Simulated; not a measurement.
```yaml
crystal:
  lattice:
    - [0.00683, 5.90319, 5.90874]
    - [5.90965, 0.00593, 5.90965]
    - [5.90874, 5.90319, 0.00683]
  atoms:
    - { symbol: Ga, position: [0.00005, 0.99978, 0.00074] }
    - { symbol: Al, position: [0.00040, 0.99952, 0.50040] }
    - { symbol: In, position: [0.00117, 0.50031, 0.99968] }
    - { symbol: Al, position: [0.99993, 0.50029, 0.49993] }
    - { symbol: In, position: [0.50002, 0.00096, 0.00002] }
    - { symbol: Ga, position: [0.50074, 0.99978, 0.50005] }
    - { symbol: Al, position: [0.49930, 0.50005, 0.99930] }
    - { symbol: In, position: [0.49968, 0.50031, 0.50117] }
    - { symbol: As, position: [0.11459, 0.11478, 0.13647] }
    - { symbol: As, position: [0.12426, 0.12574, 0.62426] }
    - { symbol: As, position: [0.13059, 0.62875, 0.13069] }
    - { symbol: As, position: [0.11385, 0.63608, 0.61385] }
    - { symbol: As, position: [0.62918, 0.13106, 0.12918] }
    - { symbol: As, position: [0.63647, 0.11478, 0.61459] }
    - { symbol: As, position: [0.61908, 0.61909, 0.11908] }
    - { symbol: As, position: [0.63069, 0.62875, 0.63059] }
```

The mixing enthalpy is taken against the end members in the zinc blende type, relaxed in the same cell and mesh.

All values below come from PBE (plane waves to 420 eV, PAW). No spin–orbit coupling; PBE gaps are too small against experiment. Its k-point mesh 4×4×4, Fermi–Dirac width 0.01 eV.

### Question
Give the composition and order of this alloy cell, and its volume, bond lengths, mixing enthalpy and gap.

### Answer
A 16-atom cell of (Al,Ga,In)As started in the zinc blende structure, site fractions Al 0.375, Ga 0.250, In 0.375, short-range order -0.14 among the nearest mixed sites (0 is random, a negative value favours unlike neighbours), space group Cm at the end.
The volume per atom is 25.72 Å³ and the Al–As bonds comes out as 2.505 Å on average, from 2.447 to 2.553 (12). The As–In bonds comes out as 2.630 Å on average, from 2.606 to 2.654 (12) and the As–Ga bonds comes out as 2.530 Å on average, from 2.495 to 2.565 (8). The mixing enthalpy per site of the mixed sublattice comes out as 52 meV and the departure of the mean lattice parameter from Vegard's line is under 0.15 %, inside the noise of the relaxations. The PBE gap over the mesh and listed points off it comes out as 0.20 eV.
